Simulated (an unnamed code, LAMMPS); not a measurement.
## Pair distribution: Liquid Si, 1000 atoms, one frame of classical dynamics at 1800 K, cell scaled from the potential's lattice parameter to the PBE one and held

Cell 26.58 × 26.58 × 26.58 Å, Si1000, 1000 atoms. Prepared with modified Tersoff potential of Kumagai et al. (Si.tersoff.mod) (LAMMPS): 30 ps at 1800 K at fixed volume, last frame. 

The frame was then solved once with PBE, support functions at accuracy medium on the grid of 420 eV run with the unnamed code; its geometry is the classical potential's.

(r (Å), g(r)): (1.750, 0.000); (1.850, 0.000); (1.950, 0.000); (2.050, 0.000); (2.150, 0.239); (2.250, 1.26); (2.350, 2.27); (2.450, 2.53); (2.550, 1.94); (2.650, 1.64); (2.750, 1.18); (2.850, 0.886); (2.950, 0.676); (3.050, 0.661); (3.150, 0.596); (3.250, 0.704); (3.350, 0.788); (3.450, 0.906); (3.550, 1.04); (3.650, 1.18); (3.750, 1.12); (3.850, 1.17); (3.950, 1.19); (4.050, 1.24); (4.150, 1.16); (4.250, 1.07); (4.350, 0.996); (4.450, 1.02); (4.550, 0.998); (4.650, 0.921); (4.750, 0.944); (4.850, 0.926); (4.950, 0.827); (5.050, 0.934); (5.150, 0.904); (5.250, 0.952); (5.350, 0.934); (5.450, 0.966); (5.550, 0.958); (5.650, 0.963); (5.750, 1.04); (5.850, 1.04); (5.950, 1.07); (6.050, 1.10); (6.150, 1.01); (6.250, 1.03); (6.350, 1.02); (6.450, 1.01); (6.550, 0.987); (6.650, 0.995); (6.750, 1.02); (6.850, 0.964); (6.950, 1.02)

Question: Counting only neighbours within 2.786 Å as bonded, which is short of the first minimum of g(r) near 3.15 Å, what do the coordination and the bonding look like?

Answer: 
coordination (neighbours within 2.786 Å): 0.8 % 2-fold, 9.2 % 3-fold, 43.2 % 4-fold, 35.9 % 5-fold, 9.8 % 6-fold, 1.1 % 7-fold
Si-Si bonds, mean ± spread: 2.494 ± 0.153 Å
bond angles, mean ± spread: 104.5° ± 26.0°

This cutoff leaves out the outer part of the first shell, so the full shell, out to the minimum of g(r), holds more neighbours than these counts, and its mean distance is longer.
